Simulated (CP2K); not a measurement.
```
AlTlF4
1.0
    3.63601     0.00000     0.00000
    0.00000     3.63601     0.00000
    0.00000     0.00000     6.30565
Al Tl F
1 1 4
Cartesian
  0.00000   0.00000   0.00000
  1.81801   1.81801   3.15282
  0.00000   0.00000   4.53118
  0.00000   0.00000   1.77447
  1.81801   0.00000   0.00000
  0.00000   1.81801   0.00000
```

Computed with PBEsol, GPW, DZVP-MOLOPT-SR-GTH basis, GTH-PBE potentials (GTH_POTENTIALS) run with CP2K.

The set-up and first iterations of a CP2K log for AlTlF4 (P4/mmm, 6 atoms in the cell):

```
 GLOBAL| Method name                                                        CP2K
 GLOBAL| Project name                                                        run
 GLOBAL| Run type                                                   ENERGY_FORCE

 TOTAL NUMBERS AND MAXIMUM NUMBERS

  Total number of            - Atomic kinds:                                   3
                             - Atoms:                                          6
                             - Shell sets:                                     6
                             - Shells:                                        32
                             - Primitive Cartesian functions:                 30
                             - Cartesian basis functions:                    100
                             - Spherical basis functions:                     90

  Maximum angular momentum of- Orbital basis functions:                        3
                             - Local part of the GTH pseudopotential:          2
                             - Non-local part of the GTH pseudopotential:      4

 SCF PARAMETERS         Density guess:                                    ATOMIC
                        max_scf:                                             100
                        max_diis:                                              4
                        eps_scf:                                        1.00E-06
                        eps_diis:                                       1.00E-01
                        eps_eigval:                                     1.00E-05
                        level_shift [a.u.]:                             0.000000
                        added MOs                                         8    0
                        Mixing method:                            BROYDEN_MIXING
                                                charge density mixing in g-space
                        No outer SCF

 Extrapolation method: initial_guess

 Number of electrons:                                                         44
 Number of occupied orbitals:                                                 22
 Number of molecular orbitals:                                                30

 Number of orbital functions:                                                 90
 Number of independent orbital functions:                                     90
 SCF WAVEFUNCTION OPTIMIZATION

  Step     Update method      Time    Convergence         Total energy    Change
     1 NoMix/Diag. 0.30E+00      -     1.42310300      -148.8400263531 -1.49E+02
     2 Broy./Diag. 0.30E+00      -     0.04076031      -143.7035378969  5.14E+00
     3 Broy./Diag. 0.30E+00      -     0.06422419      -147.0818797914 -3.38E+00
     4 Broy./Diag. 0.30E+00      -     0.04588938      -148.9811790054 -1.90E+00
     5 Broy./Diag. 0.30E+00      -     0.04691321      -148.6317750485  3.49E-01
     6 Broy./Diag. 0.30E+00      -     0.02252488      -148.8754085064 -2.44E-01
```

Problem. Will this run converge, and how will it end?

Solution. The run converged in 26 iterations. Its thresholds were met; that alone does not show that basis and mesh suffice. It ends on: free energy E − TS -4051.6219 eV; top of the valence band (on the code's own zero) 2.26 eV; gap on the k-point mesh 4.27 eV; pressure 2.38 GPa; largest force (vector length) 0.148 eV/Å. The log goes on:

```
   [... 16 lines left out ...]
    23 Broy./Diag. 0.30E+00      -     0.00000527      -148.8943589874  1.50E-07
    24 Broy./Diag. 0.30E+00      -     0.00000481      -148.8943575774  1.41E-06
    25 Broy./Diag. 0.30E+00      -     0.00000191      -148.8943569049  6.72E-07
    26 Broy./Diag. 0.30E+00      -     0.00000016      -148.8943572562 -3.51E-07
  *** SCF run converged in    26 steps ***

  Overlap energy of the core charge distribution:               0.00000000035858
  Self energy of the core charge distribution:               -349.57166274272060
  Core Hamiltonian energy:                                     99.52577492522595
  Hartree energy:                                             127.07996893806607
  Exchange-correlation energy:                                -25.92843837708127

  Total energy:                                              -148.89435725615127

 ENERGY| Total FORCE_EVAL ( QS ) energy [hartree]           -148.894357424820953

 FORCES| Atomic forces [hartree/bohr]
 FORCES|   Atom     x               y               z               |f|
 FORCES|      1  1.64477179E-10  1.82545126E-10 -2.62065881E-09   2.63215275E-09
 FORCES|      2  1.92912668E-10  1.93145411E-10 -1.35785766E-09   1.38502630E-09
 FORCES|      3  6.36133783E-10  6.36038407E-10 -2.87069564E-03   2.87069564E-03
   [... lines left out ...]
 FORCES| Total atomic force                                       8.78721450E-07

 STRESS| Analytical stress tensor [bar]
 STRESS|                        x                   y                   z
 STRESS|      x        2.42529566379E+04  -1.73496516610E-04   3.52439839365E-05
 STRESS|      y       -1.73496516610E-04   2.42529656631E+04   3.52401168712E-05
 STRESS|      z        3.52439839365E-05   3.52401168712E-05   2.30200539153E+04
 STRESS| 1/3 Trace                                             2.38419920721E+04
```

For comparison: a first run (DFT LDA (Pade form), GPW, DZVP-MOLOPT-SR-GTH basis, GTH-PADE potentials (GTH_POTENTIALS)) was changed to give this one (XC_FUNCTIONAL: PADE → PBE:PBESOL; Al/POTENTIAL: GTH-PADE-q3 → GTH-PBE-q3; Tl/POTENTIAL: GTH-PADE-q13 → GTH-PBE-q13; F/POTENTIAL: GTH-PADE-q7 → GTH-PBE-q7), and from it to this one the pressure goes from -2.87 to 2.38 GPa, the largest force (on the two F atoms above and below Al) reverses its direction, its length going from 0.131 to 0.148 eV/Å, and the gap on the mesh goes from 4.245 to 4.272 eV.

The starting cell comes from a database of computed structures (which also holds hypothetical and non-ambient phases and stackings), without a prior relaxation at this level. Spin-orbit coupling is off. Values carry the incompleteness of an atom-centred basis. The potentials were made for another functional than the one used.

The run was DFT PBEsol, GPW, DZVP-MOLOPT-SR-GTH basis, GTH-PBE potentials (GTH_POTENTIALS). Main settings of its input:

| key | value |
|---|---|
| CUTOFF | 550 Ry |
| REL_CUTOFF | 50 Ry |
| KPOINTS/SCHEME | MONKHORST-PACK 9 9 5 |
| XC_FUNCTIONAL | PBE:PBESOL |
| Al/BASIS_SET | DZVP-MOLOPT-SR-GTH-q3 |
| Al/POTENTIAL | GTH-PBE-q3 |
| Tl/BASIS_SET | DZVP-MOLOPT-SR-GTH-q13 |
| Tl/POTENTIAL | GTH-PBE-q13 |
| F/BASIS_SET | DZVP-MOLOPT-SR-GTH-q7 |
| F/POTENTIAL | GTH-PBE-q7 |
| METHOD | GPW |
| EPS_DEFAULT | 1e-10 |
